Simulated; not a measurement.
Take TiB$_{2}$ (space group P6/mmm, No. 191; a = 3.017 Å, c = 3.185 Å) as the base.

Level of theory: PBEsol (PAW, without spin-orbit coupling).

For the base:

```
Item        Value
--------  -------
Pressure  0.0 GPa
```

Perturbation: every lattice vector is shortened by 0.50 %; the atoms relax in the strained cell.

Q: What does the calculation give for the energy relative to the base after the change?

A: The energy goes up by 1.6 meV/atom.

Q: What does the calculation give for the pressure after the change?

A: The pressure (mean of the normal stresses, compression positive) goes from zero to 4.1 GPa.

A case with no gap was solved on a k-mesh chosen for an insulator, which is coarse for it. Stability against distortions was not tested. The final runs are not spin-polarised.
